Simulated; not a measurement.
Consider GaN in the wurtzite structure (space group P6_3mc, No. 186; a = 3.2186 Å, c = 5.2435 Å). Axes: x lies along a and z along c of the hexagonal cell.

Method: PBE, PAW, cutoff 420 eV, no spin-orbit coupling, earlier PAW set.

For the base:

* **Band gap**: 1.71 eV
* **Gap character**: direct at Γ
* **Electron mass**: 0.14, 0.16, 0.16 mₑ (at Γ)

Modification: a pure shear with ε_yz = ε_zy = -0.0086, atoms relaxed at fixed cell.

### Question
How does this affect the energy relative to the base, band gap, gap character and electron mass?

### Answer
The energy goes up by 1.0 meV/atom; the band gap falls by 0.03 eV to 1.68 eV; the gap character stays direct at Γ; the electron mass (principal values) stays 0.14, 0.16, 0.16 mₑ (at Γ).

The cells carry an imposed strain or load. Masses are band curvatures over ±0.01 Å⁻¹ around the edge. Stability against distortions was not tested. k-point labels follow each cell's own Brillouin zone.
